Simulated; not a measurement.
C on the Al site in metastable zinc-blende AlN, relaxed from 2 sites or starts (the Al site; the Al site, started 0.95 Å off site, one bond broken); at each charge the lowest end counts.

Calculation: PBE, PAW (plane waves to 420 eV). Details: 64-site cell; 2×2×2 shifted k-points; host gap 3.31 eV; charged states image-corrected; energies good to tenths of an eV; flagged in the runs: for some of the defects a doubtful potential alignment.

| charge | neighbours at the lowest end (Å) | corrected energy + q E_VBM, against the first (eV) |
|---|---|---|
| +1 | N 1.59, N 1.59, N 1.59, N 1.59 | 0.00 |
| 0 | N 1.49, N 1.49, N 1.49, Al 2.62, Al 2.62, Al 2.62, N 2.74 | 3.11 |
| −1 | N 1.59, N 1.59, N 1.59, Al 2.32, Al 2.32, Al 2.32 | 5.99 |

Charges from +1 to −1 were run. The lines E(q) + q E_F give the stable charge, which changes above the valence-band maximum at (+1/−1) at 3.00 eV. The neutral charge is skipped, which is negative-U behaviour, but by a margin no larger than the uncertainty of these energies, so the order of the levels is tentative.
